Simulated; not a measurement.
H2 on the (0001) surface of 4H silicon carbide (outer Si closed by OH, outer C by H; a constructed slab, bottom: C), one in a cell of 33 Å², energies for each. Energies are against H2(g), without zero-point or thermal terms; each row is named by its start (#2, #3: further inequivalent places of a kind).

Host crystal: 4H silicon carbide, with a band gap (PBE, scalar-relativistic without spin-orbit coupling).

These are PBE with D3(BJ) dispersion (plane waves to 420 eV, PAW) values and carry that method's errors.

Model: 46-atom slab, 11.4 Å thick at the start with caps and adatoms under the adsorbate (thin: gaps and levels are the slab's own), 4x4x1 mesh, Fermi-Dirac 0.01 eV, dipole correction, 20 atoms held, the rest relaxed; each run with such symmetry as its start has; no spin, no spin-orbit, no U.

A negative adsorption energy means that the adsorbate is more stable on the surface than in its reference. In all three runs the OH layer also rearranges: its four groups, all alike in the clean reference slab, end in two alternating rows, with host atoms moving by up to 0.52 Å. E_ads and the change of the vacuum step include this rearrangement, so they do not measure the binding or the dipole of H2 alone. Starts that drift may end in the same place. Heights count from the host atoms within 0.3 Å of the top one.

```tsv
starting site	E_ads (eV)	height (Å)	nearest host atom (Å)	bonded to	change of the vacuum step (eV)	lateral drift (Å)
top H	-0.13	2.50	H 2.67	none within bonding distance	0.27	1.1
hollow H-H-H	-0.12	2.51	H 2.70	none within bonding distance	0.28	0.4
hollow H-H-H #2	-0.11	2.36	H 2.54	none within bonding distance	0.27	0.6
```
